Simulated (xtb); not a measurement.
xtb 6.7.1, GFN2-xTB: Mn(hfac)(fmdH)2, charge 0, multiplicity 5, 27 atoms. The geometry is a generated start, not checked to be a minimum at this level.

```yaml
run_flags: --grad
method: GFN2-xTB
"--acc": 1 (default)
"--etemp (K)": 300 (default)
basis_functions: 93
valence_electrons: 116
```

```xyz
27

Mn    -0.1493     0.5968     0.8232
F     -2.5374    -2.9750    -0.5989
C     -1.2475    -3.0949    -0.9311
F     -1.2086    -3.5910    -2.1740
F     -0.7239    -4.0330    -0.1266
C     -0.5042    -1.7587    -0.7928
C      0.3546    -1.3580    -1.8186
C      0.9988    -0.1219    -1.7134
C      1.9629     0.2574    -2.8458
F      2.5795     1.4139    -2.6186
F      2.9160    -0.6715    -3.0301
F      1.3193     0.3718    -4.0212
O      0.8409     0.7310    -0.7934
O     -0.7170    -1.1314     0.2869
H      0.5180    -1.9855    -2.6781
C     -2.3813     1.7756     1.3468
N     -1.7452     2.2463     0.3196
N     -1.7329     0.8298     2.0090
H     -3.3718     2.1211     1.6673
H     -2.1875     2.9830    -0.2134
H     -2.2199     0.3983     2.7873
C      1.6297     1.2000     2.5996
N      0.9860     1.9581     1.7277
N      1.2366    -0.0348     2.6256
H      2.4232     1.6057     3.2403
H      1.2740     2.9286     1.6435
H      1.6869    -0.6615     3.2792
```

Charge 0 and multiplicity 5 are set for this test and not shown to be the ground state. GFN-xTB has no spin term: --uhf 4 sets the occupations alone.

One run each on 1 thread. Values of broydamp tried: 0.02, 0.05, 0.1, 0.2, 0.4 (default), 0.6, 0.8, 1.

**Question.** Predict the course of the SCC iterations along this series.

**Answer.** Fewest SCC iterations, within one of each other: 0.2 with 17, 0.4 (default) with 16, 0.6 with 17, 0.8 with 17. The count rises to 27 at 0.02. All converge to one solution.

```json
[
 {"broydamp": "0.02", "SCC iterations": "27", "end": "same solution"},
 {"broydamp": "0.05", "SCC iterations": "24", "end": "same solution"},
 {"broydamp": "0.1", "SCC iterations": "19", "end": "same solution"},
 {"broydamp": "0.2", "SCC iterations": "17", "end": "same solution"},
 {"broydamp": "0.4 (default)", "SCC iterations": "16", "end": "same solution"},
 {"broydamp": "0.6", "SCC iterations": "17", "end": "same solution"},
 {"broydamp": "0.8", "SCC iterations": "17", "end": "same solution"},
 {"broydamp": "1", "SCC iterations": "21", "end": "same solution"}
]
```
